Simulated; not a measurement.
Adsorption energy and surface dipole of H on the 1x1 (101) surface of tetragonal ZrO2 (a metastable polymorph) (cut with top plane O), one in a 2x1 cell, started at the site 'bridge O-O (span 4.1 Å)', worked from the runs' numbers; total energies count from the potentials' own zero.

Host crystal: tetragonal ZrO2, with a band gap (PBE, scalar-relativistic without spin-orbit coupling).

All values below come from PBE (plane waves to 420 eV, PAW).

Slab: 37 atoms, 7.6 Å thick at the start under the adsorbate (thin: gaps and levels are the slab's own); k 3x3x1, smearing 0.01 eV, dipole-corrected; 16 atoms held, the rest relaxed; no symmetry held; spin-polarised, ending with about 1.0 μB a cell; orders that need a larger cell were not tried, no spin-orbit, no U, no dispersion correction. At the end it is bonded to O. In PBE it is, or lies within 0.03 eV of, the lowest of the starts that converged.

```csv
quantity,value
slab with the adsorbate,-63896.051 eV
"clean slab, same cell and mesh",-63881.118 eV
"reference, ½ H2(g)",-15.872 eV
area of the cell,46.38 Å²
change of the step from the bottom to the top vacuum level,-0.931 eV
```

### Question
What is the adsorption energy against this reference?

### Answer
E(slab + adsorbate) − E(slab) − E(reference) = 0.94 eV, so in this state the adsorbate is less stable than in the reference, at a coverage of 2.16 a nm².

### Question
What dipole does adsorption add to the slab along the outward normal (Helmholtz relation, ε₀ = 0.005526 e/(V·Å))?

### Answer
p = −ε₀·A·ΔV = 0.239 e·Å = 1.15 D; its positive end points to the vacuum, which lowers the vacuum level.
